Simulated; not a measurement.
## BAs: element substitutions

Start from BAs in the zinc blende structure (space group F-43m, No. 216).

```yaml
crystal:
  lattice:
    - [0.00000, 2.40467, 2.40467]
    - [2.40467, 0.00000, 2.40467]
    - [2.40467, 2.40467, 0.00000]
  atoms:
    - { symbol: As, position: [0.75000, 0.75000, 0.75000] }
    - { symbol: B, position: [0.00000, 0.00000, 0.00000] }
```

Each row replaces one element on all its sites; cell and atoms are relaxed.

Levels (PAW): PBE (420 eV, spin-orbit coupling left out); r2SCAN (500 eV, no spin-orbit coupling).

The base cell above is that of PBE; each level relaxes its own structures.

| case | band gap, PBE | band gap, r2SCAN |
|---|---|---|
| As → Ga | zero | zero |
| As → P | 1.25 eV | 1.41 eV |
| B → Be | zero | zero |

The two levels differ by at most about 0.16 eV. They put the cases in the same order.

Whether these cells are dynamically stable was not tested. As relaxed here, GaB and BeAs are hypothetical phases, not in the database extracts checked. The final runs are not spin-polarised. An odd electron count without spin: BeAs.
